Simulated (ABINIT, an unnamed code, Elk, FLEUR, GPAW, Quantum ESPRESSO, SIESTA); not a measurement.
**Code comparison for YFe₂ (Fd-3m, 6 atoms in the cell)**

Self-consistent single point.

```
YFe2
1.0
    0.00000     3.67459     3.67459
    3.67459     0.00000     3.67459
    3.67459     3.67459     0.00000
Y Fe
2 4
Direct
  0.25000   0.25000   0.25000
  0.00000   0.00000   0.00000
  0.62500   0.62500   0.62500
  0.12500   0.62500   0.62500
  0.62500   0.62500   0.12500
  0.62500   0.12500   0.62500
```
Moments meant for the start (each program seeds them in its own way; μB, in the order of the atoms Y Y Fe Fe Fe Fe): 1.0 1.0 4.0 4.0 4.0 4.0.

All programs got the same cell, k-point mesh and kind of occupations, and the same starting moments (in the unnamed code's words: kpoints.mp_grid.grid = 5 5 5; magnetization.spin_polarized = true; scf.occupations.method = gaussian; scf.occupations.width = 0.02 Ry); potentials, basis and cutoffs are each program's usual ones.

```
code                                                                                                                                 model  pressure (GPa)  size of the net moment (μB/atom)  k-points           cutoff
----------------  ------------------------------------------------------------------------------------------------------------------------  --------------  --------------------------------  --------  ---------------
unnamed                                                                                                LDA (PW92), PAW files made with PBE          -13.97                              1.10        10          default
ABINIT                                                     LDA (PW92), norm-conserving pseudopotentials (PseudoDojo nc-sr-04 LDA standard)          -13.24                              1.15        10            45 Ha
GPAW                                                                         LDA (Perdew-Wang 92), GPAW PAW datasets LDA (gpaw-data 1.0.1)          -14.10                              1.09        10           850 eV
Quantum ESPRESSO                                                                            LDA (PZ), PSlibrary PAW (LDA) pseudopotentials          -14.74                              1.05        10            55 Ry
SIESTA            LDA PW92, numerical atomic orbitals DZP, PseudoDojo LDA standard norm-conserving potentials (rewritten from UPF to PSML)          -14.69                              1.15        63      grid 300 Ry
Elk                                  LDA (PW92), all-electron FP-LAPW, Elk's shipped species files, APW+lo basis with extra local orbitals               –                              1.09        10         rgkmax 8
FLEUR                                                     LDA (Vosko-Wilk-Nusair), all-electron FLAPW (FLEUR), scalar-relativistic valence               –                              1.10        10  Kmax 3.8 1/bohr
```

A dash marks a value that a program does not give, or that is left out as unsure.

The spread over the programs that give each value: pressure within 1.50 GPa; size of the net moment within 0.10 μB/atom.

The starting cell comes from a database of computed structures (which also holds hypothetical and non-ambient phases and stackings), without a prior relaxation at this level. On the unnamed code's run: The magnetic order is the one reached from the typed start; others were not searched systematically. The program warned that a starting moment was not kept. In the base run, with a pressure of about -14 GPa the cell is away from its equilibrium volume at this level.

### Question
Why do the programs differ, and what cannot be compared?

### Answer
Differences of this kind can come from the potentials, where these differ, and from what each basis and cutoff leave unconverged. The valence holds different numbers of electrons (unnamed code 86, ABINIT 86, GPAW 54, Quantum ESPRESSO 54, SIESTA 86, FLEUR 86). The zero of total energies and Fermi levels follows the potentials and each program's conventions, so they are not compared here. SIESTA uses small atom-centred bases, whose incompleteness enters pressures, forces and empty levels differently from a plane-wave cutoff. Elk and FLEUR treat all electrons, but the usual bases taken here (sphere radii, linearisation, local orbitals, empty states) were not tested for convergence, so the values are no reference for the others. The unnamed code's pressure is given at a fixed set of plane waves, as the other plane-wave codes print theirs; with its correction for the finite basis it is -13.92 GPa. The smearing widths are practically equal, so they do not explain the differences. The same LDA comes in different parametrisations, which differ slightly. Site moments depend on each program's spheres or projections; the total moment of the cell does not. The programs reduce the same mesh by symmetry to different extents, which changes the work and not the result.

Keys are those of the unnamed code.
